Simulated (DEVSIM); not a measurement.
System: Pt/Ta2O5/SiO2/p-Si capacitor, at 300 K.

```tsv
layer (left to right)	material	thickness (nm)	Na (cm⁻³)
1	Ta2O5	2.30	-
2	SiO2	1.10	-
3	Si	500	1.3e18
```

Metal gate on the left, work function 5.6 eV. Fixed charge at the semiconductor interface 0 cm⁻² (in units of +e); no interface traps.

This is a model device: material constants are rounded textbook-type values typed into the input, and sizes, dopings and lifetimes were drawn at random. Values at 300 K.

| parameter | Ta2O5 | SiO2 | Si |
|---|---|---|---|
| gap (eV) | 4.4 | 9 | 1.124 |
| affinity (eV) | 3.3 | 0.9 | 4.05 |
| permittivity | 24 | 3.9 | 11.7 |
| Nc (cm⁻³) | - | - | 2.86e19 |
| Nv (cm⁻³) | - | - | 3.1e19 |

DEVSIM, 1D Poisson equation in equilibrium, Boltzmann statistics, complete ionisation; no quantum confinement or tunnelling. Metal contacts follow the ideal Schottky-Mott rule: no Fermi-level pinning, no interface dipoles.

Task: Give the band bending (positive: bands bend down) and minority sheet density.

Result: 
| Vg (V) | ψs (V) | minority carriers (cm⁻²) |
|---|---|---|
| 0.3 | -0.067 | < 1e8 |
| 0.6 | 0.047 | < 1e8 |
| 0.9 | 0.257 | < 1e8 |
| 1.2 | 0.499 | < 1e8 |
| 1.5 | 0.753 | < 1e8 |
| 1.8 | 1.000 | 2.4e11 |
